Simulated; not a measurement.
## What tensor shear ε_xz = −0.70 % does to TaN

The parent structure is TaN in the rock salt structure (space group Fm-3m, No. 225; a = 4.418 Å; relaxed with 0.1 eV smearing). Axes: x, y, z lie along the cube axes.

One thing is altered: tensor shear ε_xz = −0.70 % (engineering shear γ = -0.0140), atoms relaxed at fixed cell.

Calculations: DFT with PBE, PAW potentials and a 420 eV plane-wave cutoff, no spin-orbit coupling. Γ-centred 22×22×22 mesh, Fermi–Dirac width 0.1 eV.

- Volume per atom = 10.78 Å³ (base 10.78 Å³)
- Space group = Immm (No. 71) (base Fm-3m (No. 225))
- Shortest interatomic distance = 2.209 Å (base 2.209 Å)
- Energy relative to the base (free energy F) = +0.4 meV/atom
- Pressure (mean of the normal stresses, compression positive) = 0.0 GPa (base 0.0 GPa)
- Band gap = zero (base zero)
- Stress (xx, yy, zz, yz, xz, xy; compression positive) = (0.0, 0.0, 0.0, 0.0, 0.8, 0.0) GPa

The cells carry an imposed strain or load. Stability against distortions was not tested. The final runs are not spin-polarised. This is not the structure that TaN has at room temperature and ambient pressure.
